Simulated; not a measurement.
## TiO2, response to strain

The parent structure is TiO₂ in the anatase structure (space group I4_1/amd, No. 141; a = 3.770 Å, c = 9.552 Å). Axes: x, y, z lie along a, b, c of the conventional cell.

Strains are applied to the cell and any free atomic positions relax; under biaxial strain the out-of-plane vector relaxes too.

Level of theory: plane-wave PAW DFT at the PBEsol level (unnamed code 420 eV), scalar-relativistic without spin-orbit coupling.

| case | ratio −ε⊥/ε∥ | band gap | gap character |
|---|---|---|---|
| base | – | 2.11 eV | indirect, Γ–X (87 % along) → Γ |
| biaxial strain −3.00 %, plane normal [001], relaxed out of plane | … | 2.46 eV | – |
| biaxial strain −2.40 %, plane normal [001], relaxed out of plane | 1.68 | 2.39 eV | indirect, k = (0.417, 0.417, 0) in the run's primitive reciprocal basis → Γ |
| biaxial strain −1.80 %, plane normal [001], relaxed out of plane | 1.65 | 2.31 eV | indirect, k = (0.417, 0.417, 0) in the run's primitive reciprocal basis → Γ |
| biaxial strain −1.20 %, plane normal [001], relaxed out of plane | … | … | indirect, k = (0.417, 0.417, 0) in the run's primitive reciprocal basis → Γ |
| biaxial strain −0.60 %, plane normal [001], relaxed out of plane | – | 2.17 eV | indirect, Γ–X (87 % along) → Γ |

The point k = (0.417, 0.417, 0) lies on the same Γ–X line as the base's valence-band maximum. It is a point of the 12×12×12 k-mesh, so the two labels don't show a change in the gap's character.

Question: What belongs in the blanks?

Answer: 
- biaxial strain −3.00 %, plane normal [001], relaxed out of plane, ratio −ε⊥/ε∥: 1.70
- biaxial strain −1.20 %, plane normal [001], relaxed out of plane, ratio −ε⊥/ε∥: 1.62
- biaxial strain −1.20 %, plane normal [001], relaxed out of plane, band gap: 2.24 eV

No phonon test of stability was made. The final runs are not spin-polarised.
